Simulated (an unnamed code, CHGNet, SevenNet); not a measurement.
## TaSi2 (P6₄22, No. 181): lattice parameter c by level of theory

No measured value is used here.

```tsv
level (code)	value (Å)
CHGNet-r²SCAN	6.580
SevenNet-0	6.598
SevenNet-l3i5	6.596
LDA (unnamed code)	[?]
PBE (unnamed code)	6.597
PBEsol (unnamed code)	6.554
r²SCAN (unnamed code)	6.558
```

### Question
What belongs in the gaps?

### Answer

- LDA (unnamed code), value (Å): 6.515

Density-functional levels without +SOC have no spin–orbit coupling. Cutoffs differ between the levels. The unnamed code's density-functional and Hartree–Fock values are scalar-relativistic unless marked +SOC, with PAW data made under PBE.

Machine-learned potentials (CHGNet-r²SCAN, SevenNet-0, SevenNet-l3i5) are trained on DFT data: a solid inside that data is no test of them.
